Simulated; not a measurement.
H on the 1x1 (0001) surface of hcp Co, ferromagnetic, one in a 1x1 cell, energies for each (5.4 Å²). Energies are against ½ H2(g), without zero-point or thermal terms; each row is named by its start.

These are PBE (plane waves to 420 eV, PAW) values and carry that method's errors.

Slab: 4 Co atoms, 6.0 Å thick at the start under the adsorbate (thin: gaps and levels are the slab's own); k 14x14x1, smearing 0.1 eV, dipole-corrected; 2 atoms held, the rest relaxed; each run with such symmetry as its start has; spin-polarised, no spin-orbit, no U, no dispersion correction.

A negative adsorption energy means that the adsorbate is more stable on the surface than in its reference. Heights count from the host atoms within 0.3 Å of the top one.

| starting site | E_ads (eV) | height (Å) | nearest host atom (Å) | bonded to | Δ work function (eV) | lateral drift (Å) | moment (μB) |
|---|---|---|---|---|---|---|---|
| top Co | ___ | 1.49 | Co 1.49 | Co | 0.59 | 0.0 | 6.0 |
| hollow Co-Co-Co | -0.47 | 0.91 | Co 1.70 | 3 Co | -0.13 | 0.0 | 6.3 |
| hollow Co-Co-Co over Co at depth 2.0 Å | -0.45 | 0.91 | Co 1.70 | 3 Co | ___ | 0.0 | 6.3 |
| bridge Co-Co (span 2.5 Å) | -0.47 | 0.91 | Co 1.70 | 3 Co | -0.13 | 0.7 | 6.3 |

### Question
Some entries are withheld; supply them.

### Answer

- top Co, E_ads (eV): 0.32
- hollow Co-Co-Co over Co at depth 2.0 Å, Δ work function (eV): -0.12
